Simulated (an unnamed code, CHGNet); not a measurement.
How the volume per atom of CoPtO₂ (within 0.1 Å of R-3m, No. 166, 16 atoms in the cell; start mp-1277413) moves with the method

No measured value is used here.

```csv
level (code),value (Å³/atom)
CHGNet 0.3.0,10.74
PBE (unnamed code),10.52
PBE-D3(BJ) (unnamed code),10.30
PBE+U (ortho-atomic projectors) (unnamed code),10.56
r²SCAN+rVV10 (unnamed code),10.13
```

The crystal itself was run without spin with PBE, PBE-D3(BJ), PBE+U (ortho-atomic projectors), r²SCAN+rVV10; a magnetic state was not tried in these runs. Density-functional levels without +SOC have no spin–orbit coupling. PBE, PBE-D3(BJ), PBE+U (ortho-atomic projectors), r²SCAN+rVV10: the run has no spin polarisation, so it can have missed a magnetic state. PBE, PBE-D3(BJ), PBE+U (ortho-atomic projectors), r²SCAN+rVV10: the relaxation could not lower the start's symmetry, so the cell can be a saddle point above a distorted one. PBE-D3(BJ): a distance lies near a switch of the dispersion term, which can move the cell. PBE+U (ortho-atomic projectors): the run warned that the count of filled bands differs between k points. PBE+U (ortho-atomic projectors) takes U_eff Co 3.32 eV. The unnamed code's density-functional and Hartree–Fock values are scalar-relativistic unless marked +SOC, with PAW data made under PBE.

Machine-learned potentials (CHGNet 0.3.0) are trained on DFT data: a solid inside that data is no test of them.

A start named mp-… is a Materials Project structure, which need not be a measured phase.

The unnamed code is an electronic-structure program.
